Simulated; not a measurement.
Consider a (110) superlattice of 7 layers of GaSb and 7 of InAs (both in the zinc blende type), in-plane lattice that of InP; the cell holds Ga7Sb7In7As7. Offsets are the edge of InAs less that of GaSb.

Values marked by level come from PBE (plane waves to 420 eV, PAW); r2SCAN (plane waves to 500 eV, PAW); HSE06 (plane waves to 420 eV, PAW); HSE06 with spin-orbit coupling (plane waves to 420 eV, PAW). Geometries and values that name no level are of the first. Values not marked SOC have no spin–orbit coupling. Its k-point mesh 7×5×1, Fermi–Dirac width 0.01 eV. HSE06 ran on meshes of its own (4×3×1 for the superlattice; for the strained bulk crystals 5×4×5 without and 4×3×4 with spin–orbit coupling, so the two sets of offsets differ by mesh as well as by the coupling); its edges and gaps are taken over the mesh and over extra points off it, mostly where PBE has its edges.

Predict its period, gap and band alignment.


| Item | Result |
|---|---|
| period | 31.54 Å |
| in-plane lattice vector | 4.215 Å |
| strain of bulk GaSb held on this lattice, in plane and along the normal | -4.09 and -4.17 %, then +2.89 % |
| strain of bulk InAs held on this lattice, in plane and along the normal | -3.66 and -3.74 %, then +2.90 % |
| PBE gap of the superlattice over the mesh and listed points off it | closed, bands overlapping by 0.1 eV |
| HSE06 gap of the superlattice over the mesh and listed points off it | 0.09 eV |
| r2SCAN gap of the superlattice over the mesh and listed points off it | under 0.05 eV |
| HSE06+SOC gap of the superlattice over the mesh and listed points off it | 0.08 eV |
| valence offset with the HSE06 line-up | -0.58 eV |
| conduction offset with the HSE06 line-up | -0.75 eV |
| valence offset (HSE06+SOC) | -0.53 eV |
| conduction offset (HSE06+SOC) | -0.59 eV |
| alignment (HSE06+SOC) | type III (broken gap) |
